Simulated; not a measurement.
## Response to strain in HgS

Take HgS in the zinc blende structure (space group F-43m, No. 216; a = 5.992 Å) as the base. Axes: x, y, z lie along the cube axes.

Strains are applied to the cell and any free atomic positions relax; under biaxial strain the out-of-plane vector relaxes too.

Calculations: plane-wave PAW DFT at the PBE level (unnamed code 420 eV), no spin-orbit coupling.

Notes on the quantities. pressure: mean of the normal stresses, compression positive; energy relative to the base: free energy F.

```tsv
variant	shortest interatomic distance	pressure	energy relative to the base
base	2.594 Å	0.0 GPa	0 meV/atom
biaxial strain −2.03 %, plane normal [001], relaxed out of plane	[?]	[?]	[?]
biaxial strain +0.64 %, plane normal [001], relaxed out of plane	2.597 Å	-0.2 GPa	+0.3 meV/atom
biaxial strain +2.07 %, plane normal [001], relaxed out of plane	2.604 Å	-0.5 GPa	+2.8 meV/atom
biaxial strain +0.29 %, plane normal [110], relaxed out of plane	2.597 Å	-0.2 GPa	+0.1 meV/atom
uniaxial strain ε_xx = −0.13 %	2.593 Å	0.1 GPa	0.0 meV/atom
```

### Question
Complete the table.

### Answer

- biaxial strain −2.03 %, plane normal [001], relaxed out of plane, shortest interatomic distance: 2.585 Å
- biaxial strain −2.03 %, plane normal [001], relaxed out of plane, pressure: 0.6 GPa
- biaxial strain −2.03 %, plane normal [001], relaxed out of plane, energy relative to the base: +2.9 meV/atom

A biaxial case was relaxed in a doubled cell and then solved in the primitive one. A case with no gap was solved on a k-mesh chosen for an insulator, which is coarse for it. Stability against distortions was not tested. The final runs are not spin-polarised.
